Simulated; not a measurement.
## BAs: alloy series

The reference is BAs in the zinc blende structure (space group F-43m, No. 216; a = 4.768 Å).

The other end (x = 1) is GaAs in the zinc blende structure (space group F-43m, No. 216): 22.65 Å³/atom, gap 0.42 eV with PBEsol, which strongly underestimates the measured gap.

Ga replaces a fraction x of B; each row is one arrangement (x, atoms in the cell, starting space group or random), fully relaxed.

Levels (PAW): PBEsol (420 eV, no SOC); r2SCAN (500 eV, spin-orbit coupling left out); HSE06 (420 eV, without spin-orbit coupling).

Band gaps by level, all at the geometries relaxed with PBEsol:

```tsv
case	PBEsol	r2SCAN	HSE06
base	1.08 eV	1.37 eV	1.82 eV
x(Ga) = 0.25, 8 atoms, Pmm2	0.31 eV	0.61 eV	1.01 eV
x(Ga) = 0.25, 8 atoms, Amm2	0.21 eV	0.54 eV	0.95 eV
x(Ga) = 0.5, 8 atoms, I-42d	0.77 eV	1.09 eV	1.45 eV
```

Single points use the geometry relaxed with PBEsol. HSE06 was sampled on its mesh, a few special points and the semilocal edge points, so its gap is an upper bound. Each cell is one ordered arrangement of few atoms, which overstates ordering effects compared with a random alloy. Stability against distortions was not tested. The zero or small gap of GaB3As4 can change with the level of theory.
